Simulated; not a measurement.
Start from Mg$_{2}$Sn (space group Fm-3m, No. 225; a = 6.818 Å; relaxed with 0.1 eV smearing). Axes: x, y, z lie along the cube axes.

Calculations: PBE, spin-orbit coupling left out, earlier PAW set.

Strains are applied to the cell and any free atomic positions relax; under biaxial strain the out-of-plane vector relaxes too.

One change was made to it. Results:

```tsv
quantity	base	after
pressure	0.0 GPa	3.9 GPa
energy relative to the base (free energy F)	0 meV/atom	+23 meV/atom
```

Task: What was done to the base?
(A) biaxial strain +3.27 %, plane normal [111], relaxed out of plane
(B) isotropic strain −2.67 %
(C) uniaxial strain ε_xx = −2.52 %

Result: B, isotropic strain −2.67 %. For comparison, the energy relative to the base in the other runs: uniaxial strain ε_xx = −2.52 % gives +3.8 meV/atom; biaxial strain +3.27 %, plane normal [111], relaxed out of plane gives +14 meV/atom.

Stability against distortions was not tested.
